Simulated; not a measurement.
Substrate model: C(100) 2x1 dimer surface, 2 rows of 3 dimers, 6 layers, bottom layer H-capped and fixed; cell 10.1 x 7.5 Å; about 4 Å thick over the host's atoms, 24 atoms held. All values below come from PBE-D3(BJ) (plane waves to 420 eV, PAW). k mesh 1 x 2 x 1. The slab states were run without spin polarisation. Slab thickness, cell and mesh are as stated and are not converged limits. All energies are electronic energies at 0 K, without vibrations. Each state was relaxed from one prepared geometry.

One TMG a cell is brought to C(100)-2x1. Relaxed result near the molecule:

```
atom     x (Å)  y (Å)   z (Å)
------  ------  -----  ------
C(1)     2.585  0.629   6.271
C(2)    10.773  1.887   5.581
C(14)   11.267  3.144   6.260
C(15)    2.605  3.144   6.290
C(16)   10.773  4.400   5.580
C(29)    2.585  5.659   6.271
C(42)    6.219  0.635   6.251
C(43)    7.611  0.634   6.266
C(44)    5.739  1.906   5.571
C(45)    8.084  1.905   5.579
C(56)    6.055  3.144   6.425
C(57)    7.733  3.144   6.438
C(58)    5.739  4.382   5.571
C(59)    8.084  4.382   5.579
C(70)    6.219  5.653   6.251
C(71)    7.611  5.653   6.266
Ga(b0)   5.111  3.144   8.219
C(b1)    4.740  4.883   9.072
H(b2)    5.680  5.407   9.291
H(b3)    4.157  5.533   8.405
H(b4)    4.177  4.753  10.004
C(b5)    4.717  1.408   9.064
H(b6)    4.111  0.777   8.398
H(b7)    5.648  0.862   9.267
H(b8)    4.168  1.542  10.004
C(b9)    8.350  3.144   7.825
H(b10)   8.062  2.239   8.376
H(b11)   9.450  3.163   7.778
H(b12)   8.035  4.032   8.390
```

Problem. What is the energy change on arrival against the free TMG and the slab before, and how much of it is dispersion?

Solution. -4.07 eV (negative: bound); the D3 term gives -0.80 eV of it. Bonds to the surface: C(56)-Ga(b0) 2.03 Å, C(57)-C(b9) 1.52 Å. A bond of the molecule or of the site has already stretched, broken or formed on arrival.

Here TMG is trimethylgallium.
